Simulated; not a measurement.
Consider a 40-atom cell of (Mg,Be)3N2 started in the antibixbyite structure, site fractions Mg 0.500, Be 0.500, short-range order 0.00 in the first shell of the mixed sites (0 is random, a negative value favours unlike neighbours), space group P1 at the end. Its start:

```yaml
crystal:
  lattice:
    - [-4.67775, 4.69939, 4.64405]
    - [4.62337, -4.68928, 4.57967]
    - [4.62169, 4.63338, -4.63392]
  atoms:
    - { symbol: Mg, position: [0.47083, 0.77551, 0.00305] }
    - { symbol: Mg, position: [0.51305, 0.23429, 0.95568] }
    - { symbol: Mg, position: [0.24870, 0.50665, 0.50823] }
    - { symbol: Mg, position: [0.76508, 0.54854, 0.52425] }
    - { symbol: Mg, position: [0.03120, 0.04038, 0.26966] }
    - { symbol: Mg, position: [0.98123, 0.99144, 0.72516] }
    - { symbol: Be, position: [0.21948, 0.71495, 0.18393] }
    - { symbol: Be, position: [0.76579, 0.23866, 0.76826] }
    - { symbol: Be, position: [0.97948, 0.43624, 0.71831] }
    - { symbol: Be, position: [0.97129, 0.50136, 0.17060] }
    - { symbol: Mg, position: [0.47753, 0.19197, 0.45008] }
    - { symbol: Be, position: [0.56958, 0.82328, 0.58888] }
    - { symbol: Be, position: [0.25191, 0.03555, 0.03323] }
    - { symbol: Be, position: [0.77211, 0.00126, 0.93486] }
    - { symbol: Be, position: [0.23480, 0.32492, 0.76043] }
    - { symbol: Mg, position: [0.75894, 0.70864, 0.23288] }
    - { symbol: Be, position: [0.68469, 0.95601, 0.43398] }
    - { symbol: Mg, position: [0.26047, 0.91735, 0.53404] }
    - { symbol: Mg, position: [0.41416, 0.47057, 0.20941] }
    - { symbol: Mg, position: [0.57321, 0.52852, 0.78486] }
    - { symbol: Be, position: [0.03680, 0.28422, 0.01822] }
    - { symbol: Be, position: [0.97564, 0.68157, 0.97000] }
    - { symbol: Mg, position: [0.77858, 0.23896, 0.27791] }
    - { symbol: Be, position: [0.16148, 0.74851, 0.76545] }
    - { symbol: N, position: [0.46972, 0.48964, 0.97843] }
    - { symbol: N, position: [0.01690, 0.51560, 0.55829] }
    - { symbol: N, position: [0.02327, 0.06099, 0.01695] }
    - { symbol: N, position: [0.55233, 0.01058, 0.54591] }
    - { symbol: N, position: [0.69723, 0.75442, 0.47383] }
    - { symbol: N, position: [0.28158, 0.25817, 0.55597] }
    - { symbol: N, position: [0.79176, 0.24976, 0.00660] }
    - { symbol: N, position: [0.21340, 0.77785, 0.00333] }
    - { symbol: N, position: [0.54736, 0.77493, 0.76724] }
    - { symbol: N, position: [0.50653, 0.25849, 0.23338] }
    - { symbol: N, position: [0.01262, 0.73666, 0.20945] }
    - { symbol: N, position: [0.01792, 0.27510, 0.78612] }
    - { symbol: N, position: [0.78452, 0.46190, 0.75204] }
    - { symbol: N, position: [0.20233, 0.52923, 0.23895] }
    - { symbol: N, position: [0.23405, 0.97139, 0.78675] }
    - { symbol: N, position: [0.75248, 0.97598, 0.26535] }
```

The numbers are results of PBE (plane waves to 420 eV, PAW), not measurements. No spin–orbit coupling; PBE gaps are too small against experiment. Its k-point mesh 3×3×3, Fermi–Dirac width 0.01 eV.

**Question.** Predict the alloy's volume, bond lengths and gap.

**Answer.** 
```
Quantity                                                                               Value
----------------------------------------------  --------------------------------------------
volume per atom                                                                      9.92 Å³
Mg–N bonds                                      2.119 Å on average, from 1.989 to 2.558 (48)
Be–N bonds                                      1.749 Å on average, from 1.608 to 1.945 (39)
PBE gap over the mesh and listed points off it                                       2.29 eV
```
